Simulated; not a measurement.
We consider C11b WSi2, described by PBEsol (PAW).

Settings: plane-wave cutoff 520 eV, 28×28×28 k mesh, Fermi–Dirac smearing of 0.044 eV width (set automatically), no spin polarisation, scalar-relativistic PAW data made under PBE.

Computed at the level's own relaxed cell.

Hill averages of the elastic tensor: K = 232.3 GPa, G = 200.6 GPa. Volume 13.360 Å³/atom, mean atomic mass 80.004 u.

Work out the density, the sound velocities of a polycrystal and the elastic Debye temperature, and Pugh's ratio at this level.

ρ = 1.66054 × 80.004/13.360 = 9.944 g/cm³. v_l = √[(K + 4G/3)/ρ] = 7.089 km/s and v_t = √(G/ρ) = 4.491 km/s. The mean follows from 3/v_m³ = 1/v_l³ + 2/v_t³: v_m = 4.940 km/s. Θ_D = (ħ/k_B) v_m (6π²/V)^(1/3) = 76.38 K Å s/km × 4.940 × 1.6427 Å⁻¹ = 620 K, counting all atoms of the cell. K/G = 1.16, to be set beside Pugh's rough bound of 1.75 between brittle and ductile metals.

The program is an electronic-structure code.
